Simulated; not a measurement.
Functionals compared on N on the 1x1 (110) surface of 3C silicon carbide (cut with top plane C + Si), one in a 2x2 cell, started at the site 'top C', in the program (plane waves, PAW). The structure was relaxed with PBE; the other rows are single points on it, each with its references at the same level. Cutoff 420 eV (500 eV for r2SCAN).

Slab: 49 atoms, 7.7 Å thick at the start under the adsorbate (thin: gaps and levels are the slab's own); k 3x3x1, smearing 0.01 eV, dipole-corrected; 24 atoms held, the rest relaxed; held to the start's symmetry, so lower structures may exist; spin-polarised, ending with about 1.0 μB a cell; orders that need a larger cell were not tried, no spin-orbit, no U, no dispersion correction. At the end it is bonded to C + 2 Si. In PBE it is, or lies within 0.03 eV of, the lowest of the starts that converged. These notes are the PBE run's. RPBE: The program's check for a lower electronic state was not made. r2SCAN: The program's check for a lower electronic state was not made. Adsorption energies are against ½ N2(g). A negative adsorption energy means that the adsorbate is more stable on the surface than in its reference.

```csv
functional,adsorption energy (eV),magnetic moment of the cell (μB),rough cost of the single point
PBE,0.72,1.00,–
RPBE,0.91,1.00,about 7 core-minutes (a rough figure)
r2SCAN,___,1.00,around 14 core-minutes (rough)
```

Question: Fill in the missing entries.

Answer: 
- r2SCAN, adsorption energy (eV): 0.61

The program is a first-principles code.
